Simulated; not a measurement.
A geometry from early in the relaxation of a constructed model of the (000-1) surface of 4H silicon carbide, C-terminated, (√3x√3)R30° In adatom at T4 (bottom of the slab: 3 H on 3 bottom sites).

Host crystal: 4H silicon carbide, with a band gap (PBE, scalar-relativistic without spin-orbit coupling).

```yaml
crystal:
  lattice:
    - [4.64113, 2.67956, 0.00000]
    - [-4.64113, 2.67956, 0.00000]
    - [0.00000, 0.00000, 28.00000]
  atoms:
    - { symbol: Si, position: [0.00000, 0.33333, 0.34379] }
    - { symbol: Si, position: [0.33333, 0.00000, 0.34379] }
    - { symbol: Si, position: [0.66667, 0.66667, 0.34379] }
    - { symbol: C, position: [0.00000, 0.00000, 0.36644] }
    - { symbol: C, position: [0.33333, 0.66667, 0.36644] }
    - { symbol: C, position: [0.66667, 0.33333, 0.36644] }
    - { symbol: Si, position: [0.00000, 0.00000, 0.43430] }
    - { symbol: Si, position: [0.33333, 0.66667, 0.43429] }
    - { symbol: Si, position: [0.66667, 0.33333, 0.43429] }
    - { symbol: C, position: [0.00000, 0.66651, 0.45687] }
    - { symbol: C, position: [0.33349, 0.33349, 0.45687] }
    - { symbol: C, position: [0.66651, 0.00000, 0.45687] }
    - { symbol: Si, position: [0.00000, 0.66290, 0.52507] }
    - { symbol: Si, position: [0.33710, 0.33710, 0.52507] }
    - { symbol: Si, position: [0.66290, 0.00000, 0.52507] }
    - { symbol: C, position: [0.00000, 0.00000, 0.54540] }
    - { symbol: C, position: [0.33333, 0.66667, 0.54870] }
    - { symbol: C, position: [0.66667, 0.33333, 0.54870] }
    - { symbol: Si, position: [0.00000, 0.00000, 0.61311] }
    - { symbol: Si, position: [0.33333, 0.66667, 0.61751] }
    - { symbol: Si, position: [0.66667, 0.33333, 0.61751] }
    - { symbol: C, position: [0.00000, 0.32709, 0.63668] }
    - { symbol: C, position: [0.32709, 0.00000, 0.63668] }
    - { symbol: C, position: [0.67291, 0.67291, 0.63668] }
    - { symbol: H, position: [0.00000, 0.33343, 0.29049] }
    - { symbol: H, position: [0.33343, 0.00000, 0.29049] }
    - { symbol: H, position: [0.66657, 0.66657, 0.29049] }
    - { symbol: In, position: [0.00000, 0.00000, 0.70210] }
```

Set-up: 28 atoms, 11.7 Å thick at the start with caps and adatoms (thin: gaps and levels are the slab's own); mesh 6x6x1; 0.025 eV smearing; dipole correction on; one frame; start symmetry kept, larger cells not searched; no spin, no spin-orbit, no U.

### Question
Which of the free atoms feel forces over three tenths of the largest in PBE, and what are they? Held atoms (counted from 1): 1, 2, 3, 4, 5, 6.

### Answer


```
atom  Fx (eV/Å)    Fy     Fz
----  ---------  ----  -----
Si20       0.00  0.00   1.15
Si21       0.00  0.00   1.15
Si19       0.00  0.00  -0.66
C17        0.00  0.00  -0.54
C18        0.00  0.00  -0.54
```
